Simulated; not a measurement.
Results of PBEsol-D3(BJ) (PAW) for antifluorite Li2Te.

Run with plane-wave cutoff 520 eV, 10×10×10 k mesh, Fermi–Dirac smearing 0.01 eV, scalar-relativistic PAW data made under PBE.

Properties against volume:

```
V (Å³/atom)  P (GPa)  direct gap at Γ (eV)  smallest gap on the k mesh (eV)
-----------  -------  --------------------  -------------------------------
19.609          2.14                 3.673                            2.152
20.027          1.34                 3.582                            2.188
20.444          0.62                 3.493                            2.221
20.861         -0.03                 3.409                            2.253
21.278         -0.62                 3.327                            2.282
21.695         -1.16                 3.249                            2.310
22.113         -1.65                 3.174                            2.336
```

The fundamental gap (2.25 eV at the equilibrium volume, with added k points) lies elsewhere than Γ–Γ.

Spin–orbit coupling is not included; with these elements it can move the gap by several tenths of an eV or more.
